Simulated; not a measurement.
Start from ZnS in the zinc blende structure (space group F-43m, No. 216; a = 5.4434 Å). Axes: x, y, z lie along the cube axes.

Structures relaxed with Kohn–Sham DFT with the PBE functional, run with PAW and 420 eV plane waves, no spin-orbit coupling.

Base:

Simulated powder pattern, Cu Kα, λ = 1.54184 Å (kinematic, ideal powder, no thermal factors, no anomalous dispersion; the 10 strongest lines at most, above 2 %, up to 2θ = 90°):

| 2θ (°) | I/Imax (%) | hkl |
|---|---|---|
| 28.40 | 100 | (111) |
| 32.91 | 12 | (200) |
| 47.23 | 61 | (220) |
| 56.03 | 41 | (311) |
| 58.76 | 3.1 | (222) |
| 69.01 | 9.2 | (400) |
| 76.24 | 16 | (331) |
| 78.60 | 3.5 | (420) |
| 87.87 | 19 | (422) |

After one change:

Simulated powder pattern, Cu Kα, λ = 1.54184 Å (kinematic, ideal powder, no thermal factors, no anomalous dispersion; the 10 strongest lines at most, above 2 %, up to 2θ = 90°):

```
2θ (°)  I/Imax (%)
------  ----------
28.23          100
28.57          100
32.91           24
46.80           21
47.23           81
47.66           20
55.75           28
55.94           14
56.32           27
69.02           18
```

Question: Which change produced these results?
A. tensor shear ε_xy = +1.14 %
B. tensor shear ε_xy = +0.86 %
C. tensor shear ε_xy = +1.71 %
D. tensor shear ε_xy = +2.00 %

Answer: B, tensor shear ε_xy = +0.86 %. Its volume per atom is 20.16 Å³ against 20.16 Å³, and its space group is Imm2 (No. 44).

The cells carry an imposed strain or load. Whether these cells are dynamically stable was not tested.
